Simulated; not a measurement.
```
CELL_PARAMETERS angstrom
     -0.03529     2.80090     2.80090
      2.80090    -0.03529     2.80090
      2.80090     2.80090    -0.03529
ATOMIC_POSITIONS crystal
  Be 0.00075 0.00075 0.00075
  Te 0.74925 0.74925 0.74925
```

Level of theory: r2SCAN with spin-orbit coupling, rigid bands (plane waves, PAW). Condition of this run: uniaxial stress along [111] of 2 GPa (compression positive) (the target of the relaxation). How the cell was made: cell and atoms relaxed with r2SCAN, then loaded as said.

Predict the hole conductivity mass (n e² τ/σ) of dilute holes at 300 K, from the conductivity averaged over directions, and say along which direction they are lightest.

0.35 mₑ. The stress makes it anisotropic: the holes are lighter along [111] and heavier across it.

What conductivity effective mass do dilute electrons have at 300 K, averaged in the same way?

0.37 mₑ. Here the order is reversed: the electrons are heavier along [111] than across it.

And the band gap?

1.99 eV at this level; semilocal functionals usually fall short of the measured gap.

Rigid bands, one relaxation time for all states, no polarons.
